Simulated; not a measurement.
## Response to strain in LaWN3

Consider LaWN₃ (space group R-3c, No. 167; a = 5.6334 Å, c = 13.6168 Å (hexagonal axes); a cell from a computed database, its experimental status unchecked). Axes: x lies along a and z along c of the hexagonal cell.

Strains are applied to the cell and any free atomic positions relax; under stress the whole cell relaxes.

Level of theory: PBEsol (plane waves to 420 eV, PAW, spin-orbit coupling left out).

```csv
variant,volume per atom,space group
base,12.47 Å³,R-3c (No. 167)
isotropic strain +0.63 %,12.71 Å³,R-3c (No. 167)
uniaxial strain ε_xx = −4.58 %,11.90 Å³,C2/c (No. 15)
uniaxial strain ε_zz = −1.58 %,12.28 Å³,R-3c (No. 167)
"uniaxial stress, 5 GPa tension along x",(withheld),Imma (No. 74)
```

Complete the table.


- uniaxial stress, 5 GPa tension along x, volume per atom: 12.54 Å³

Beyond what the load breaks, stability against distortions was not tested. All final runs are without spin polarisation.

The program is a quantum-chemistry and plane-wave code.
